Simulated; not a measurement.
One hop of interstitial Ni in silicon, charge 0 (Ni moves farthest, from the lowest site run), by climbing-image NEB in supercells of different size; the k-point mesh changes with the cell. Computed with PBE, PAW (plane waves to 420 eV). The hop joins two off-centre sites, each with six Si neighbours, within one interstitial cage. Long-range diffusion also needs a passage between cages, so this barrier alone isn't the diffusion barrier. Static nuclei, no finite-size correction. Saddle orders were checked for a part of the study's bands only and are not shown.

| Cell and mesh | Hop (Å) | Neighbours at the saddle | Barrier (eV) |
|---|---|---|---|
| 64 sites, 3×3×3 shifted, single points at the band's geometries | 1.30 | Si at 2.34, Si at 2.36, 2 Si at 2.48, Si at 2.54, 2 Si at 2.71, 2 Si at 2.75, Si at 2.93 Å | 0.08 |
| 216 sites, 2×2×2 shifted, single points at the band's geometries | 1.26 | Si at 2.32, Si at 2.43, Si at 2.45, Si at 2.46, Si at 2.60, Si at 2.63, Si at 2.64, Si at 2.82, Si at 2.83, Si at 2.86 Å | ___ |

### Question
Complete the blanks.

### Answer

- 216 sites, 2×2×2 shifted, single points at the band's geometries, Barrier (eV): 0.08

From the smallest to the largest cell the barrier changes by 0.00 eV.
